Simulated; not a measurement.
Response to strain in ZnGeP2

Start from ZnGeP$_{2}$ in the chalcopyrite structure (space group I-42d, No. 122; a = 5.4243 Å, c = 10.7097 Å). Axes: x, y, z lie along a, b, c of the conventional cell.

Strains are applied to the cell and any free atomic positions relax; under biaxial strain the out-of-plane vector relaxes too.

Method: PBEsol (PAW; 420 eV plane waves; no SOC).

Notes on the quantities. in-plane stress: mean in-plane stress (compression positive).

```json
[
 {"variant": "base", "out-of-plane strain": "–", "band gap": "1.07 eV", "in-plane stress": "–", "smallest direct gap": "1.24 eV"},
 {"variant": "biaxial strain −3.00 %, plane normal [001], relaxed out of plane", "out-of-plane strain": "+2.72 %", "band gap": "0.85 eV", "in-plane stress": "+4.5 GPa", "smallest direct gap": "1.40 eV"},
 {"variant": "biaxial strain −2.25 %, plane normal [001], relaxed out of plane", "out-of-plane strain": "+2.05 %", "band gap": "0.93 eV", "in-plane stress": "+3.3 GPa", "smallest direct gap": "1.38 eV"},
 {"variant": "biaxial strain −1.50 %, plane normal [001], relaxed out of plane", "out-of-plane strain": "+1.37 %", "band gap": "1.01 eV", "in-plane stress": "+2.1 GPa", "smallest direct gap": "1.36 eV"},
 {"variant": "biaxial strain −0.75 %, plane normal [001], relaxed out of plane", "out-of-plane strain": "+0.69 %", "band gap": "1.08 eV", "in-plane stress": "+1.0 GPa", "smallest direct gap": "1.33 eV"}
]
```

Whether these cells are dynamically stable was not tested.
